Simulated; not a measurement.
Consider GaS in the beta-GaS type structure (space group P6_3/mmc, No. 194; a = 3.5908 Å, c = 15.4499 Å; layered, stacked along the Cartesian z axis).

Structures relaxed with the program, PBE-D3(BJ), PAW, cutoff 420 eV, spin-orbit coupling left out, earlier PAW set.

Base:

Simulated powder pattern, Co Kα, λ = 1.79026 Å (kinematic, ideal powder, no thermal factors, no anomalous dispersion; the 8 strongest lines at most, above 2 %, up to 2θ = 90°):

| 2θ (°) | I/Imax (%) | hkl |
|---|---|---|
| 13.31 | 83 | (002) |
| 26.80 | 70 | (004) |
| 33.46 | 100 | (100) |
| 34.15 | 97 | (101) |
| 39.30 | 46 | (103) |
| 48.21 | 64 | (105) |
| 59.65 | 99 | (107) |
| 59.81 | 73 | (110) |

One thing is altered: cell and atoms relaxed at a pressure of 30 GPa.

Problem. Where do the lines fall after the change?

Solution. 
Simulated powder pattern, Co Kα, λ = 1.79026 Å (kinematic, ideal powder, no thermal factors, no anomalous dispersion; the 8 strongest lines at most, above 2 %, up to 2θ = 90°):

```json
[
 {"2θ (°)": "15.11", "I/Imax (%)": "27", "hkl": "(002)"},
 {"2θ (°)": "30.50", "I/Imax (%)": "46", "hkl": "(004)"},
 {"2θ (°)": "37.18", "I/Imax (%)": "86", "hkl": "(100)"},
 {"2θ (°)": "37.99", "I/Imax (%)": "96", "hkl": "(101)"},
 {"2θ (°)": "44.04", "I/Imax (%)": "30", "hkl": "(103)"},
 {"2θ (°)": "54.51", "I/Imax (%)": "100", "hkl": "(105)"},
 {"2θ (°)": "67.03", "I/Imax (%)": "60", "hkl": "(110)"},
 {"2θ (°)": "68.10", "I/Imax (%)": "46", "hkl": "(107)"}
]
```

The indices refer to the base's conventional cell; one index is shown for lines that coincide.

A case with no gap was solved on a k-mesh chosen for an insulator, which is coarse for it. Load acts through the strain it causes; cell and atoms are relaxed under it. Stability against distortions was not tested. Competing high-pressure phases were not computed. All final runs are without spin polarisation.
